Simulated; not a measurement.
Levels about the gap of amorphous germanium selenide (Ge₅₄Se₅₄) (108 atoms in a cell of 2974 Å³, 4.57 g/cm³; zone centre alone, so wide bands show as single levels with stretches between that a denser mesh fills), at the geometry that PBE relaxed, where it gives 0.7 GPa on a denser mesh. The participation number counts the atoms over which a state spreads; weights are charges in smoothed Voronoi cells. The levels come from a single point, so bond lengths are those of that geometry. Method of the levels: PBE, scalar-relativistic without spin-orbit coupling, PAW (unnamed code default set, large-core Se). Sampling: the zone centre alone; Fermi-Dirac width 0.05 eV; no spin polarisation.

Preparation: random packing, a CHGNet melt and quench, and a DFT relaxation. The hot cell started wider than the set density and was brought back towards it in steps. It is the lowest in DFT energy of 8 quenches. It is a model cell: composition and starting density were chosen by hand, and all elements were melted together. No dispersion term was used. Its density started from a set value of 4.57 and ended at 4.57 g/cm³. Cooling (nominally 60 K/ps over its main leg) ran many orders faster than in experiment, which tends to leave more defects and strain. One small periodic cell is one sample of the glass; other quenches scatter about these values. The volume was held where the preparation left it and the shape relaxed, at a PBE pressure of 0.7 GPa. Stress components on the final sampling reach 0.8 GPa.

| E - E(highest filled), eV | filling | participation number | largest on | weight Se | weight Ge |
|---|---|---|---|---|---|
| -0.36 | filled | 34.3 | Se, 3 neighbours | 0.64 | 0.36 |
| -0.30 | filled | 39.1 | Se, 3 neighbours | 0.65 | 0.35 |
| -0.25 | filled | 56.0 | Ge, 3 neighbours | 0.54 | 0.46 |
| -0.17 | filled | 36.3 | Ge, 4 neighbours | 0.53 | 0.47 |
| -0.09 | filled | 37.1 | Se, 3 neighbours | 0.58 | 0.42 |
| -0.04 | filled | 42.3 | Ge, 3 neighbours | 0.56 | 0.44 |
| 0.00 | filled | 36.0 | Se, 2 neighbours | 0.49 | 0.51 |
| 0.62 | empty | 29.2 | Ge, 2 neighbours | 0.40 | 0.60 |
| 0.69 | empty | 61.3 | Se, 2 neighbours | 0.51 | 0.49 |
| 0.78 | empty | 40.0 | Ge, 4 neighbours | 0.58 | 0.42 |
| 0.86 | empty | 29.0 | Se, 3 neighbours | 0.59 | 0.41 |
| 0.93 | empty | 65.0 | Ge, 3 neighbours | 0.51 | 0.49 |
| 1.01 | empty | 58.0 | Ge, 4 neighbours | 0.46 | 0.54 |
| 1.05 | empty | 63.6 | Ge, 3 neighbours | 0.43 | 0.57 |

Most localised among these is the empty level at +0.86 eV, on a Se atom, which has 3 neighbours (Ge 2.44 Å, Ge 2.59 Å, Ge 2.91 Å).
